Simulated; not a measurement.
Take ZrO₂ in the fluorite structure (space group Fm-3m, No. 225; a = 5.089 Å) as the base.

Structures relaxed with r2SCAN, PAW, 500 eV (no spin-orbit coupling).

Base:

Simulated powder pattern, Cu Kα, λ = 1.54184 Å (kinematic, ideal powder, no thermal factors, no anomalous dispersion; the 14 strongest lines at most, above 2 %, up to 2θ = 90°):

| 2θ (°) | I/Imax (%) | hkl |
|---|---|---|
| 30.42 | 100 | (111) |
| 35.27 | 21 | (200) |
| 50.74 | 61 | (220) |
| 60.32 | 42 | (311) |
| 63.30 | 6.2 | (222) |
| 74.59 | 8.8 | (400) |
| 82.64 | 17 | (331) |
| 85.29 | 9.2 | (420) |

Now apply this change: Hf replaces 75.0 % of the Zr, ordered in a cell of 12 atoms (starting symmetry Pm-3m) and fully relaxed.

Starting cell:

```
CELL_PARAMETERS angstrom
     -5.06621     0.00000     0.00000
      0.00000    -5.06621     0.00000
      0.00000     0.00000     5.06621
ATOMIC_POSITIONS crystal
  Hf 0.00000 0.00000 0.00000
  Zr 0.50000 0.00000 0.50000
  Hf 0.00000 0.50000 0.50000
  Hf 0.50000 0.50000 0.00000
  O  0.75000 0.75000 0.25000
  O  0.25000 0.75000 0.75000
  O  0.75000 0.25000 0.75000
  O  0.25000 0.25000 0.25000
  O  0.25000 0.25000 0.75000
  O  0.75000 0.25000 0.25000
  O  0.25000 0.75000 0.25000
  O  0.75000 0.75000 0.75000
```

Task: How do the reflections move or split?

Result: 
Simulated powder pattern, Cu Kα, λ = 1.54184 Å (kinematic, ideal powder, no thermal factors, no anomalous dispersion; the 14 strongest lines at most, above 2 %, up to 2θ = 90°):

```tsv
2θ (°)	I/Imax (%)	hkl
17.51	4.9	(100)
24.85	4.5	(110)
30.56	100	(111)
35.44	32	(200)
39.79	2.9	(210)
43.77	2.3	(211)
50.99	52	(220)
60.62	45	(311)
63.62	9.1	(222)
74.99	7.9	(400)
83.10	19	(331)
85.77	13	(420)
```

The indices refer to each structure's own conventional cell; one index is shown for lines that coincide. The space group is now Pm-3m (No. 221).

These are small ordered cells, not random alloys; other orderings at the same x differ. Whether these cells are dynamically stable was not tested. This is not the structure that ZrO2 has at room temperature and ambient pressure.
